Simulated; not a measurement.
A computed series for Si: point defects

The parent structure is a 16-atom supercell of Si in the diamond structure (space group Fd-3m, No. 227) at its relaxed geometry.

```yaml
crystal:
  lattice:
    - [0.00000, 5.44406, 5.44406]
    - [5.44406, 0.00000, 5.44406]
    - [5.44406, 5.44406, 0.00000]
  atoms:
    - { symbol: Si, position: [0.25000, 0.25000, 0.25000] }
    - { symbol: Si, position: [0.25000, 0.25000, 0.75000] }
    - { symbol: Si, position: [0.25000, 0.75000, 0.25000] }
    - { symbol: Si, position: [0.25000, 0.75000, 0.75000] }
    - { symbol: Si, position: [0.75000, 0.25000, 0.25000] }
    - { symbol: Si, position: [0.75000, 0.25000, 0.75000] }
    - { symbol: Si, position: [0.75000, 0.75000, 0.25000] }
    - { symbol: Si, position: [0.75000, 0.75000, 0.75000] }
    - { symbol: Si, position: [0.37500, 0.37500, 0.37500] }
    - { symbol: Si, position: [0.37500, 0.37500, 0.87500] }
    - { symbol: Si, position: [0.37500, 0.87500, 0.37500] }
    - { symbol: Si, position: [0.37500, 0.87500, 0.87500] }
    - { symbol: Si, position: [0.87500, 0.37500, 0.37500] }
    - { symbol: Si, position: [0.87500, 0.37500, 0.87500] }
    - { symbol: Si, position: [0.87500, 0.87500, 0.37500] }
    - { symbol: Si, position: [0.87500, 0.87500, 0.87500] }
```

One neutral defect a cell, atoms relaxed at fixed cell.

Calculations: Kohn–Sham DFT with the r2SCAN functional, run with PAW and 500 eV plane waves, without spin-orbit coupling, earlier PAW set.

| variant | pressure | largest displacement of a host atom from its site in the perfect cell |
|---|---|---|
| perfect supercell | 0.0 GPa | – |
| H interstitial (started 2.22 Å from the nearest host atom) | ? | 0.03 Å |
| Li interstitial (started 2.22 Å from the nearest host atom) | 1.2 GPa | 0.06 Å |
| Ge on a Si site | 0.6 GPa | 0.03 Å |
| Si interstitial (started 2.36 Å from the nearest host atom), symmetric start | 3.2 GPa | 0.05 Å |
| Ti on a Si site | 2.7 GPa | ? |

Q: What belongs in the blanks?

A: 
- H interstitial (started 2.22 Å from the nearest host atom), pressure: 0.4 GPa
- Ti on a Si site, largest displacement of a host atom from its site in the perfect cell: 0.10 Å

Other magnetic orders, which the real material may have, were not ruled out. The cell is small, so the values are those of an ordered compound at a high defect concentration; dilute-limit values will differ. A case with no gap was solved on a k-mesh chosen for an insulator, which is coarse for it. Defects with a symmetric start kept the site's symmetry and may sit on a saddle; the others started slightly shaken. Starting moments died away, wholly or in part, for H interstitial (started 2.22 Å from the nearest host atom), Li interstitial (started 2.22 Å from the nearest host atom), Ge on a Si site and Si interstitial (started 2.36 Å from the nearest host atom) and more; another magnetic solution may exist.
